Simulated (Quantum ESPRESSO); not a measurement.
Quantum ESPRESSO run on GeO2 (P3_121, 9 atoms in the cell): self-consistent single point

Method: PBE, GBRV 1.5 ultrasoft (PBE) pseudopotentials (plane waves; Quantum ESPRESSO 7.5).

This input was run:

```fortran
&CONTROL
 calculation = 'scf',
 outdir = './work',
 pseudo_dir = './',
 tprnfor = .true.,
 tstress = .true.,
/
&SYSTEM
 ibrav = 0,
 nat = 9,
 ntyp = 2,
 ecutwfc = 50,
 ecutrho = 250,
 occupations = 'smearing',
 smearing = 'gauss',
 degauss = 0.00147,
/
&ELECTRONS
 conv_thr = 1.0d-10,
/
ATOMIC_SPECIES
Ge    72.6300  ge_pbe_v1.4.uspp.F.UPF
O     15.9990  o_pbe_v1.2.uspp.F.UPF
CELL_PARAMETERS {angstrom}
   4.9535370689     0.0000000000     0.0000000000
  -2.4767685345     4.2898889403     0.0000000000
   0.0000000000     0.0000000000     5.6367790000
ATOMIC_POSITIONS {crystal}
Ge    0.5506500000    0.5506500000    0.0000000000
Ge    0.4493500000    0.0000000000    0.3333333333
Ge    0.0000000000    0.4493500000    0.6666666667
O     0.3046500000    0.3956000000    0.7560000000
O     0.6044000000    0.9090500000    0.0893333333
O     0.0909500000    0.6953500000    0.4226666667
O     0.3956000000    0.3046500000    0.2440000000
O     0.9090500000    0.6044000000    0.9106666667
O     0.6953500000    0.0909500000    0.5773333333
K_POINTS {automatic}
5 5 4  0 0 0
```

Output (repeated stretches shortened):

```
     Message from routine setup:
     using ibrav=0 with symmetry is DISCOURAGED, use correct ibrav instead
     G-vector sticks info
     --------------------
     sticks:   dense  smooth     PW     G-vecs:    dense   smooth      PW
     Sum        1507    1201    349                53963    38567    5941

     bravais-lattice index     =            0
     lattice parameter (alat)  =       9.3608  a.u.
     unit-cell volume          =     808.3307 (a.u.)^3
     number of atoms/cell      =            9
     number of atomic types    =            2
     number of electrons       =        78.00
     number of Kohn-Sham states=           47
     kinetic-energy cutoff     =      50.0000  Ry
     charge density cutoff     =     250.0000  Ry
     scf convergence threshold =      1.0E-10
     mixing beta               =       0.7000
     number of iterations used =            8  plain     mixing
     Exchange-correlation= SLA  PW   PBE  PBE
                           (   1   4   3   4   0   0   0)

     crystal axes: (cart. coord. in units of alat)
               a(1) = (   1.000000   0.000000   0.000000 )
               a(2) = (  -0.500000   0.866025   0.000000 )
               a(3) = (   0.000000   0.000000   1.137930 )

     reciprocal axes: (cart. coord. in units 2 pi/alat)
               b(1) = (  1.000000  0.577350 -0.000000 )
               b(2) = (  0.000000  1.154701  0.000000 )
               b(3) = (  0.000000 -0.000000  0.878789 )

     ./ge_pbe_v1.4.uspp.F.UPF
     Pseudo is Ultrasoft + core correction, Zval = 14.0
     Using radial grid of  873 points,  6 beta functions with:
     Q(r) pseudized with  8 coefficients,  rinner =    1.400   1.400   1.400
                                                       1.400   1.400

     ./o_pbe_v1.2.uspp.F.UPF
     Pseudo is Ultrasoft + core correction, Zval =  6.0
     Using radial grid of  737 points,  5 beta functions with:
     Q(r) pseudized with  8 coefficients,  rinner =    0.900   0.900   0.900
                                                       0.900   0.900

     atomic species   valence    mass     pseudopotential
     Ge               14.00    72.63000     Ge( 1.00)
     O                 6.00    15.99900     O ( 1.00)

      6 Sym. Ops. (no inversion) found ( 4 have fractional translation)

   Cartesian axes

     site n.     atom                  positions (alat units)
         1        Ge     tau(   1) = (   0.2753250   0.4768769   0.0000000  )
         2        Ge     tau(   2) = (   0.4493500   0.0000000   0.3793100  )
         3        Ge     tau(   3) = (  -0.2246750   0.3891485   0.7586201  )
         4        O      tau(   4) = (   0.1068500   0.3425996   0.8602752  )
         5        O      tau(   5) = (   0.1498750   0.7872604   0.1016551  )
         6        O      tau(   6) = (  -0.2567250   0.6021908   0.4809651  )
         7        O      tau(   7) = (   0.2432750   0.2638346   0.2776549  )
         8        O      tau(   8) = (   0.6068500   0.5234258   1.0362750  )
         9        O      tau(   9) = (   0.6498750   0.0787650   0.6569650  )

     number of k points=    17  Gaussian smearing, width (Ry)=  0.0015
                       cart. coord. in units 2pi/alat
        k(    1) = (   0.0000000   0.0000000   0.0000000), wk =   0.0200000
        k(    2) = (   0.0000000   0.0000000   0.2196971), wk =   0.0400000
        k(    3) = (   0.0000000   0.0000000  -0.4393943), wk =   0.0200000
   [... 14 lines left out ...]

     Dense  grid:    53963 G-vectors     FFT dimensions: (  48,  48,  54)

     Smooth grid:    38567 G-vectors     FFT dimensions: (  45,  45,  48)

     Initial potential from superposition of free atoms

     starting charge      77.9974, renormalised to      78.0000

     Self-consistent Calculation

     iteration #  1     ecut=    50.00 Ry     beta= 0.70
     Davidson diagonalization with overlap
     ethr =  1.00E-02,  avg # of iterations =  3.3

     total energy              =    -833.84389404 Ry
     estimated scf accuracy    <       2.38886825 Ry

     iteration #  2     ecut=    50.00 Ry     beta= 0.70
     Davidson diagonalization with overlap
     ethr =  3.06E-03,  avg # of iterations =  3.0

     total energy              =    -834.50751832 Ry
     estimated scf accuracy    <       2.21559687 Ry

     iteration #  3     ecut=    50.00 Ry     beta= 0.70
     Davidson diagonalization with overlap
     ethr =  2.84E-03,  avg # of iterations =  2.0

     total energy              =    -834.91239967 Ry
     estimated scf accuracy    <       0.00994524 Ry

   [... 6 blocks of this kind left out ...]

     iteration # 10     ecut=    50.00 Ry     beta= 0.70
     Davidson diagonalization with overlap
     ethr =  6.71E-13,  avg # of iterations =  5.9

     total energy              =    -834.91703603 Ry
     estimated scf accuracy    <          4.3E-10 Ry

     iteration # 11     ecut=    50.00 Ry     beta= 0.70
     Davidson diagonalization with overlap
     ethr =  5.48E-13,  avg # of iterations =  2.0

     End of self-consistent calculation

          k = 0.0000 0.0000 0.0000 (  4811 PWs)   bands (ev):

   -19.1667 -19.1629 -19.1629 -19.0690 -19.0690 -18.8589 -18.8589 -18.8432
   -18.8253 -18.7250 -18.7167 -18.7167 -18.6917 -18.6917 -18.6694 -14.9754
   -13.1178 -13.1178 -12.2563 -12.2563 -12.0841  -4.0747  -4.0747  -0.9877
    -0.5547  -0.4337  -0.4337   1.6927   1.6927   1.8035   1.9502   2.6615
     2.8310   2.8310   3.5265   3.5265   3.5575   3.8487   3.8487   7.6364
    11.7981  11.7981  13.1949  13.1949  14.6046  14.6613  14.6617

          k = 0.0000 0.0000 0.2197 (  4842 PWs)   bands (ev):

   -19.1654 -19.1654 -19.1616 -19.1129 -19.0041 -18.8691 -18.8613 -18.8517
   -18.8294 -18.7295 -18.7218 -18.7050 -18.6966 -18.6844 -18.6723 -14.8222
   -13.7799 -12.5913 -12.2480 -12.2322 -12.1107  -4.8672  -2.9893  -1.2376
    -0.6130  -0.5868  -0.1769   1.3971   1.5757   1.9692   2.4270   2.7534
     2.7702   2.8600   3.1307   3.3926   3.5162   3.7547   3.8238   8.2948
    10.8645  12.3992  12.7011  13.8183  13.9468  14.1749  14.7644

   [... 15 blocks of this kind left out ...]

     the Fermi energy is     6.4924 ev

!    total energy              =    -834.91703603 Ry
     estimated scf accuracy    <          3.3E-12 Ry
     smearing contrib. (-TS)   =      -0.00000000 Ry
     internal energy E=F+TS    =    -834.91703603 Ry

     The total energy is F=E-TS. E is the sum of the following terms:
     one-electron contribution =    -561.86019668 Ry
     hartree contribution      =     339.88008176 Ry
     xc contribution           =    -219.65118822 Ry
     ewald contribution        =    -393.28573289 Ry

     convergence has been achieved in  11 iterations

     Forces acting on atoms (cartesian axes, Ry/au):

     atom    1 type  1   force =    -0.00140726   -0.00243744    0.00000000
     atom    2 type  1   force =     0.00281451    0.00000000    0.00000000
     atom    3 type  1   force =    -0.00140726    0.00243744    0.00000000
     atom    4 type  2   force =     0.01367529   -0.01593801   -0.01427287
     atom    5 type  2   force =     0.00696508    0.01981215   -0.01427287
     atom    6 type  2   force =    -0.02064037   -0.00387414   -0.01427287
     atom    7 type  2   force =    -0.02064037    0.00387414    0.01427287
     atom    8 type  2   force =     0.01367529    0.01593801    0.01427287
     atom    9 type  2   force =     0.00696508   -0.01981215    0.01427287

     Total force =     0.062388     Total SCF correction =     0.000005

          total   stress  (Ry/bohr**3)                   (kbar)     P=       93.38
   0.00061819   0.00000000   0.00000000           90.94        0.00        0.00
   0.00000000   0.00061819   0.00000000            0.00       90.94        0.00
  -0.00000000  -0.00000000   0.00066794           -0.00       -0.00       98.26

   JOB DONE.
```

The run converged in 11 iterations.

The starting cell comes from a database of computed structures (which also holds hypothetical and non-ambient phases and stackings), without a prior relaxation at this level. Its lattice was rescaled by a random factor within 2.5 % of one. With a pressure of about 9 GPa the cell is away from its equilibrium volume at this level.

Cost on one core of a shared machine: roughly 60 s.
